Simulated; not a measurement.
**PBE against r2SCAN: CdS, 2 layers**

Start from CdS in the zinc blende structure (space group F-43m, No. 216; a = 5.927 Å). Axes: x, y, z lie along the cube axes.

(Cell as relaxed with PBE.)

Levels (PAW): PBE (420 eV, no spin-orbit coupling); r2SCAN (500 eV, no spin-orbit coupling).

Each level relaxes its own structure.

| base | PBE | r2SCAN |
|---|---|---|
| volume per atom | 26.02 Å³ | 25.38 Å³ |
| lattice parameter a | 5.927 Å | 5.878 Å |
| band gap | 1.04 eV | 1.54 eV |

One thing is altered: a free-standing slab of 2 layers (4 atoms, 2 a layer) is cut normal to [110], with 15 Å of vacuum and the in-plane cell held at bulk.

```tsv
quantity	PBE	r2SCAN
valence-band top at Γ (three highest levels, from the VBM)	0.00, -0.65, -0.97 eV	0.00, -0.70, -1.07 eV
band gap	2.09 eV	2.47 eV
shortest interatomic distance	2.476 Å	2.460 Å
shift of the gap caused by the change	+1.04 eV	+0.93 eV
```

PBE's band gap lies 0.387 eV below r2SCAN's; PBE's shortest interatomic distance lies 0.016 Å above r2SCAN's (0.7 %); PBE's shift of the gap caused by the change lies 0.11 eV above r2SCAN's. Neither level is exact; r2SCAN is the comparison here, not a measurement.

No phonon test of stability was made.
